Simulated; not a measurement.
```yaml
crystal:
  lattice:
    - [2.78501, 0.00000, 0.00000]
    - [-1.39250, 2.41189, 0.00000]
    - [0.00000, 0.00000, 18.32801]
  atoms:
    - { symbol: Pd, position: [0.00000, 0.00000, 0.00028] }
    - { symbol: Pd, position: [0.66667, 0.33333, 0.12536] }
    - { symbol: Pd, position: [0.33333, 0.66667, 0.24964] }
    - { symbol: Pd, position: [0.00000, 0.00000, 0.37472] }
    - { symbol: Pd, position: [0.33333, 0.66667, 0.49969] }
    - { symbol: Pd, position: [0.66667, 0.33333, 0.62463] }
    - { symbol: Pd, position: [0.33333, 0.66667, 0.75037] }
    - { symbol: Pd, position: [0.66667, 0.33333, 0.87531] }
```

The numbers are results of PBE (plane waves to 420 eV, PAW), not measurements. Spin–orbit coupling is left out. Its k-point mesh 27×27×6, Fermi–Dirac width 0.1 eV.

Which polytype is this, and how does it compare with the cubic form?

Pd 8H (hcchchhc), stacking ACBABCBC, hexagonality 50 %, space group P-3m1 (a stacking that need not occur in nature); +15 meV/atom against 3C, layer spacing over a = 0.8226 (ideal 0.8165).
